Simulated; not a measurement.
Consider SnO2 in the rutile structure (space group P4_2/mnm, No. 136; a = 4.759 Å, c = 3.200 Å). Axes: x, y, z lie along a, b, c of the conventional cell.

Calculations: r2SCAN, scalar-relativistic without spin-orbit coupling, earlier PAW set.

For the base:

The valence-band top at Γ comes out as 0.00, -0.77, -0.77 eV. The hole mass is 1.3, 1.3, 1.7 mₑ (at Γ) and the band gap is 1.79 eV.

Perturbation: the symmetric strain tensor [0.0031 0.0141 0.0030; 0.0141 -0.0112 -0.0095; 0.0030 -0.0095 -0.0239]; the atoms relax in the strained cell.

Q: What does the calculation give for the largest internal atomic displacement, valence-band top at Γ, hole mass, stress and band gap after the change?

A: The largest internal atomic displacement amounts to 0.032 Å; the valence-band top at Γ (three highest levels, from the VBM) goes from 0.00, -0.77, -0.77 eV to 0.00, -0.72, -0.91 eV; the hole mass (principal values) becomes 1.1, 1.5, 1.9 mₑ (at Γ) (base: 1.3, 1.3, 1.7 mₑ (at Γ)); the stress (xx, yy, zz, yz, xz, xy; compression positive) comes out as (5.62, 6.51, 12.86, 1.91, -0.64, -6.39) GPa; the band gap goes up by 0.43 eV, from 1.79 eV to 2.22 eV.

Effective masses come from finite differences of ±0.01 Å⁻¹. No phonon test of stability was made.
